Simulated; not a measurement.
# Al: response to strain

The parent structure is Al in the fcc (Cu type) structure (space group Fm-3m, No. 225; relaxed with 0.1 eV smearing).

```
CELL_PARAMETERS angstrom
      0.00000     1.99683     1.99683
      1.99683     0.00000     1.99683
      1.99683     1.99683     0.00000
ATOMIC_POSITIONS crystal
  Al 0.00000 0.00000 0.00000
```

Cartesian axes are those of the cell as printed.

Strains are applied to the cell and any free atomic positions relax.

All numbers come from plane-wave PAW DFT at the r2SCAN level (unnamed code 500 eV), no SOC.

Candidates:
(a) tensor shear ε_xy = +0.29 %
(b) tensor shear ε_xy = +2.00 %
(c) tensor shear ε_xy = +1.43 %

Notes on the quantities. energy relative to the base: free energy F.

### Question
Order them by energy relative to the base, lowest first.

### Answer
(a) tensor shear ε_xy = +0.29 % (+0.1 meV/atom), (c) tensor shear ε_xy = +1.43 % (+1.7 meV/atom), (b) tensor shear ε_xy = +2.00 % (+3.5 meV/atom)

Stability against distortions was not tested.
